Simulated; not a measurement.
Base system: GaAgS2 in the chalcopyrite structure (space group I-42d, No. 122; a = 5.6513 Å, c = 10.4988 Å). Axes: x, y, z lie along a, b, c of the conventional cell.

Structures relaxed with plane-wave PAW DFT at the PBEsol level (unnamed code 420 eV), no SOC.

Base:

Simulated powder pattern, Cu Kα1, λ = 1.54056 Å (kinematic, ideal powder, no thermal factors, no anomalous dispersion; the 14 strongest lines at most, above 2 %, up to 2θ = 90°):

```
2θ (°)  I/Imax (%)    hkl
------  ----------  -----
28.04          100  (112)
31.64           14  (200)
34.13          5.5  (004)
36.54          3.3  (211)
45.35           20  (220)
47.22           36  (204)
54.17           29  (312)
57.44           12  (116)
57.96          5.2  (224)
66.08          5.9  (400)
73.25          5.6  (332)
76.06           10  (316)
85.15           12  (424)
89.21          5.6  (228)
```

After one change:

Simulated powder pattern, Cu Kα1, λ = 1.54056 Å (kinematic, ideal powder, no thermal factors, no anomalous dispersion; the 14 strongest lines at most, above 2 %, up to 2θ = 90°):

```csv
2θ (°),I/Imax (%)
17.94,3.3
28.10,100
32.15,13
33.36,5.8
46.11,19
47.01,37
54.87,28
56.45,13
58.09,5.2
67.25,5.7
74.41,5.4
75.76,10
86.07,11
88.04,5.7
```

Task: Name the change that was made.
A) biaxial strain −1.06 %, plane normal [001], relaxed out of plane
B) isotropic strain +0.46 %
C) uniaxial strain ε_xx = −1.63 %
D) biaxial strain −1.55 %, plane normal [001], relaxed out of plane

Result: D, biaxial strain −1.55 %, plane normal [001], relaxed out of plane. Its volume per atom is 20.77 Å³ against 20.96 Å³, and its space group is I-42d (No. 122).

No phonon test of stability was made.
